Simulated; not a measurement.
Worked example: zone-centre phonon calculation of LaNi2Ge2 (I4/mmm, 5 atoms in the cell).

Computed with LDA (PW92), default PAW files made with PBE (plane waves).

```
La(NiGe)2
1.0
   -2.09844     2.09844     4.95560
    2.09844    -2.09844     4.95560
    2.09844     2.09844    -4.95560
La Ni Ge
1 2 2
Direct
  0.00000   0.00000   0.00000
  0.25000   0.75000   0.50000
  0.75000   0.25000   0.50000
  0.63661   0.63661   0.00000
  0.36339   0.36339   0.00000
```

Reference input (self-consistent single point, DFT, LDA (PW92), plane waves, default PAW files made with PBE): basis.ecutwfc = 420 eV; kpoints.mp_grid.grid = 9 9 9; hamiltonian.xc = lda; hamiltonian.pseudopotentials = {kind: paw} (the program's default PAW files); scf.occupations.method = gaussian; scf.occupations.width = 0.1 eV. This run's input differs from it in these lines:

```diff
@@ -25,6 +25,4 @@
     width: 0.1 eV
-output:
-  forces: true
-  eigenvalues: true
-  stress: true
+phonons:
+  method: dfpt
```

The program printed (abridged):

```
SCF iter   1: F=—  HF=-26057.930589 eV  |F-HF|=—  |Δ(HF+E_count)|=         —  Δρ=9.44e-3  dr2=3.78e-2  ethr=1.77e-3  ⟨swp⟩=5.8  Hψ=19166  notcnv=0
all-band conjugate gradients solve this SCF's bands
preconditioner: auto → Kerker (q_TF=auto, 2.660 Å⁻¹)
SCF iter   2: F=—  HF=-26057.920309 eV  |F-HF|=—  |Δ(HF+E_count)|=   1.03e-2  Δρ=3.35e-3  dr2=1.24e-2  ethr=5.04e-5  ⟨swp⟩=2.0  Hψ=11959  notcnv=0  defer=239
   [... lines left out ...]
SCF iter   8: F=—  HF=-26057.916774 eV  |F-HF|=—  |Δ(HF+E_count)|=   2.61e-8  Δρ=2.78e-6  dr2=6.56e-9  ethr=1.73e-10  ⟨swp⟩=2.0  Hψ=9447  notcnv=0  defer=239
SCF iter   9: F=—  HF=-26057.916774 eV  |F-HF|=—  |Δ(HF+E_count)|=   1.38e-9  Δρ=7.30e-7  dr2=3.14e-10  ethr=8.75e-12  ⟨swp⟩=2.0  Hψ=9449  notcnv=0  defer=239
SCF iter  10: F=—  HF=-26057.916774 eV  |F-HF|=—  |Δ(HF+E_count)|=  4.73e-11  Δρ=7.23e-7  dr2=3.75e-10  ethr=1.00e-12  ⟨swp⟩=2.0  Hψ=10031  notcnv=0  defer=239
SCF iter  11: F=-26057.916774 eV  HF=-26057.916774 eV  |F-HF|=3.64e-12  |Δ(HF+E_count)|=  2.55e-11  Δρ=7.63e-8  dr2=4.68e-12  ethr=1.00e-12  ⟨swp⟩=11.6  Hψ=32824  notcnv=0
SCF 1 converged in 11 iterations: F = -26057.916774 eV  dr2 = 4.68e-12
DFPT response loops at Γ: preconditioner auto → Kerker (q_TF=auto, 2.660 Å⁻¹) (partly filled bands, converged f_vac=0.000) …
WARN: q = [0.0000, 0.0000, 0.0000]: the response loops show signs that the electronic state is unstable, or barely stable, against a charge, spin or orbital …
Free energy (F): -26057.916774 eV
Internal energy: -26057.894760 eV  (E = F + TS)
E sigma→0 (E₀):  -26057.905767 eV
Entropy (-TS):   -0.022015 eV (-4.403 meV/atom)
Fermi energy:    13.526398 eV
   [... lines left out ...]
  ASR residual: 2.076e-4 → 0.000e0 eV/Å²; symmetrization residual: 5.557e-5 eV/Å²
  ASR residual per site (eV/Å²): 2.08e-4 1.66e-4 1.66e-4 1.62e-5 1.62e-5
  Γ frequencies (cm⁻¹): -32.69 -32.69 0.00 0.00 0.00 116.88 117.69 117.69 148.87 175.16 201.28 220.30 220.30 223.53 223.53
  non-analytic LO–TO correction: not included (Born effective charges unavailable; polar crystals: no LO–TO splitting at Γ)
```

The run converged in 11 iterations. 

Summary of the result:
- Free energy E − TS (on the zero of these files) = -26057.9168 eV
- Fermi level (on the code's own zero) = 13.53 eV
- Zone-centre frequencies (cm⁻¹; negative means imaginary) = -33, -33, 0, 0, 0, 117, 118, 118, 149, 175, 201, 220, 220, 224, 224

The starting cell comes from a database of computed structures (which also holds hypothetical and non-ambient phases and stackings), without a prior relaxation at this level. Its lattice was rescaled by up to half a per cent. At this geometry the forces on the Ge atoms are 0.16 eV/Å and the pressure is -7 GPa (the cell is stretched for LDA), so the imaginary pair doesn't show that the relaxed crystal is unstable. Spin polarisation is off.

Cost on one core of a shared machine: roughly 10 min.

Keys are those of the program.
